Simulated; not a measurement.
A (8,2) carbon nanotube, stretched and compressed along its axis from its relaxed period of 6.524 Å, atoms relaxed at each length.

Calculation: PBE (plane waves to 420 eV, PAW). Mesh 1×1×12. No spin polarisation. One-dimensional cell, images about 11 Å apart. An idealised model, rolled from the flat sheet. Symmetry and one short period hold its shape; lower forms weren't sought. Buckling under compression is shut out by symmetry and the short period. Energies are free energies at a Fermi–Dirac width of 0.05 eV, from the unstrained cell. The gap of 0.00 at zero strain means that none was resolved between the k-points of the band path, where bands come within 0.03 eV of the Fermi level. Curvature opens a small gap in such a chiral tube, so it isn't a true metal.

```
strain (%)  energy (meV a period)  axial force (nN)  PBE gap (eV)
----------  ---------------------  ----------------  ------------
-3.0                        +1418            -23.88          0.41
-1.5                         +344            -11.44          0.26
0.0                             0              0.00          0.00
+1.5                          [?]               [?]           [?]
+3.0                        +1290            +20.66          0.27
+6.0                          [?]               [?]           [?]
```

### Question
What belongs in the gaps?

### Answer

- +1.5, energy (meV a period): +329
- +1.5, axial force (nN): +10.68
- +1.5, PBE gap (eV): 0.15
- +6.0, energy (meV a period): +4927
- +6.0, axial force (nN): +38.37
- +6.0, PBE gap (eV): 0.60
